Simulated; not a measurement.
Consider a 16-atom cell of (Cd,Hg)Te started in the zinc blende structure, site fractions Cd 0.500, Hg 0.500, short-range order -0.17 among the nearest mixed sites of the first mixed sublattice (0 is random, a negative value favours unlike neighbours), space group P1 at the end. Its start:

```xyz
16
Lattice="-0.0011 6.6480 6.6485 6.6475 -0.0004 6.6477 6.6470 6.6468 0.0001" Properties=species:S:1:pos:R:3 pbc="T T T"
Cd     0.0179     0.0059     0.0117
Cd     3.3300     3.3378     0.0143
Hg     3.2996    -0.0069     3.3067
Cd     6.6369     3.3180     3.3150
Cd     0.0002     3.3239     3.3405
Hg     3.3293     6.6607     3.3315
Hg     3.3346     3.3286     6.6362
Hg     6.6414     6.6218     6.6240
Te     1.6546     1.6865     1.6573
Te     4.9996     4.9909     1.6548
Te     5.0152     1.6585     4.9960
Te     8.3110     4.9493     4.9772
Te     1.6428     4.9897     4.9837
Te     4.9808     8.3352     5.0066
Te     5.0022     4.9827     8.3307
Te     8.3161     8.3289     8.3216
```

The mixing enthalpy is taken against the end members in the zinc blende type, relaxed in the same cell and mesh.

Levels used, each named beside its values: PBE (plane waves to 420 eV, PAW); PBE with spin-orbit coupling (plane waves to 420 eV, PAW). Geometries and values that name no level are of the first. Values not marked SOC have no spin–orbit coupling. Its k-point mesh 4×4×4, Fermi–Dirac width 0.01 eV.

```json
[
 {"end member": "CdTe", "weight": "0.500", "volume per atom (Å³)": "36.26", "PBE gap (eV)": "0.58"},
 {"end member": "HgTe", "weight": "0.500", "volume per atom (Å³)": "36.93", "PBE gap (eV)": "0.00"}
]
```

Predict the alloy's volume, bond lengths, mixing enthalpy and gap.


| Property | Result |
|---|---|
| volume per atom | 36.53 Å³ |
| Cd–Te bonds (within 1.22 times the sum of covalent radii) | 2.868 Å on average, from 2.866 to 2.871 (16) |
| Hg–Te bonds (within 1.22 times the sum of covalent radii) | 2.878 Å on average, from 2.874 to 2.885 (16) |
| mixing enthalpy per site of the mixed sublattice | 7 meV |
| departure of the mean lattice parameter from Vegard's line | under 0.15 %, inside the noise of the relaxations |
| PBE gap over the mesh and listed points off it | closed or nearly so |
| PBE+SOC gap over the mesh and listed points off it | closed or nearly so |
